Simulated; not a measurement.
Response to strain in GaN

The parent structure is GaN in the wurtzite structure (space group P6_3mc, No. 186; a = 3.218 Å, c = 5.243 Å). Axes: x lies along a and z along c of the hexagonal cell.

Strains are applied to the cell and any free atomic positions relax; under biaxial strain the out-of-plane vector relaxes too; under stress the whole cell relaxes.

All numbers come from PBE (PAW; 420 eV plane waves; without spin-orbit coupling).

Notes on the quantities. pressure: mean of the normal stresses, compression positive.

```csv
change,pressure,band gap,volume per atom
base,0.00 GPa,1.71 eV,11.76 Å³
"biaxial strain +0.79 %, plane normal [001], relaxed out of plane",[?],1.64 eV,11.90 Å³
isotropic strain +1.30 %,-6.12 GPa,1.45 eV,12.22 Å³
isotropic strain +1.47 %,-6.84 GPa,1.42 eV,12.28 Å³
isotropic strain +2.32 %,[?],1.26 eV,12.60 Å³
uniaxial strain ε_xx = −5.74 %,11.37 GPa,1.73 eV,11.08 Å³
uniaxial strain ε_yy = +3.54 %,-5.55 GPa,1.42 eV,12.17 Å³
tensor shear ε_xz = −0.31 %,0.00 GPa,1.70 eV,11.76 Å³
"uniaxial stress, 2 GPa tension along z",–,1.66 eV,11.80 Å³
"uniaxial stress, 5 GPa tension along x",–,[?],11.87 Å³
```

Problem. Complete the table.

Solution. 
- biaxial strain +0.79 %, plane normal [001], relaxed out of plane, pressure: -2.04 GPa
- isotropic strain +2.32 %, pressure: -10.16 GPa
- uniaxial stress, 5 GPa tension along x, band gap: 1.61 eV

Semilocal Kohn–Sham gaps tend to fall short of experiment. Beyond what the load breaks, stability against distortions was not tested.
